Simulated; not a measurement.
```yaml
crystal:
  lattice:
    - [0.00000, 0.00000, 6.88416]
    - [7.11815, 0.00000, 0.00000]
    - [0.00000, 9.89048, 0.00000]
  atoms:
    - { symbol: Ba, position: [0.01672, 0.05938, 0.25000] }
    - { symbol: Sr, position: [0.98225, 0.92836, 0.75000] }
    - { symbol: Sr, position: [0.51775, 0.42836, 0.75000] }
    - { symbol: Ba, position: [0.48328, 0.55938, 0.25000] }
    - { symbol: Hf, position: [0.50010, 0.00322, 0.99674] }
    - { symbol: Hf, position: [0.99990, 0.50322, 0.99674] }
    - { symbol: Hf, position: [0.99990, 0.50322, 0.50326] }
    - { symbol: Hf, position: [0.50010, 0.00322, 0.50326] }
    - { symbol: S, position: [0.56835, 0.99542, 0.25000] }
    - { symbol: S, position: [0.41019, 0.01720, 0.75000] }
    - { symbol: S, position: [0.08981, 0.51720, 0.75000] }
    - { symbol: S, position: [0.93165, 0.49542, 0.25000] }
    - { symbol: S, position: [0.80007, 0.20173, 0.95229] }
    - { symbol: S, position: [0.20383, 0.79487, 0.03428] }
    - { symbol: S, position: [0.29617, 0.29487, 0.03428] }
    - { symbol: S, position: [0.69993, 0.70173, 0.95229] }
    - { symbol: S, position: [0.69993, 0.70173, 0.54771] }
    - { symbol: S, position: [0.29617, 0.29487, 0.46572] }
    - { symbol: S, position: [0.20383, 0.79487, 0.46572] }
    - { symbol: S, position: [0.80007, 0.20173, 0.54771] }
```

Methods: PBE (plane waves to 420 eV, PAW); PBE with spin-orbit coupling (plane waves to 420 eV, PAW); HSE06 (plane waves to 420 eV, PAW). Geometries and values that name no level are of the first. Values not marked SOC have no spin–orbit coupling; PBE gaps are too small against experiment. Its k-point mesh 3×3×2, Fermi–Dirac width 0.01 eV. HSE06 ran on meshes of its own (2×2×2); its edges and gaps are taken over the mesh and over extra points off it, mostly where PBE has its edges.

Q: Give the composition and order of this alloy cell, and its volume, bond lengths and gap.

A: A 20-atom cell of (Ba,Sr)HfS3 started in the GdFeO3-type perovskite structure, site fractions Ba 0.500, Sr 0.500, short-range order +0.33 in the first shell of the mixed sites (0 is random, a negative value favours unlike neighbours), space group Pmc2_1 at the end, an ordered arrangement that its symmetry holds.
```
Item                                                                                                                                                                                                                           Value
--------------------------------------------------  --------------------------------------------------------------------------------------------------------------------------------------------------------------------------------
volume per atom                                                                                                                                                                                                             24.23 Å³
Hf–S bonds                                                                                                                                                                              2.546 Å on average, from 2.520 to 2.587 (24)
Ba–S bonds                                                                                                                                                                              3.323 Å on average, from 3.120 to 3.825 (18)
Ba–Hf distances                                                                                                                                                                         4.318 Å on average, from 4.033 to 4.686 (16)
S–Sr bonds                                                                                                                                                                              3.159 Å on average, from 3.013 to 3.337 (16)
check of the structure type                         not passed: over a tenth of the atoms count other neighbours than the ideal type within 1.2 times their shortest bond (scaled by covalent radii), so no mixing enthalpy is given
PBE gap over the mesh and listed points off it                                                                                                                                                                               1.42 eV
HSE06 gap (2×2×2 mesh)                                                                                                                                                                                                       2.25 eV
PBE+SOC gap over the mesh and listed points off it                                                                                                                                                                           1.31 eV
```
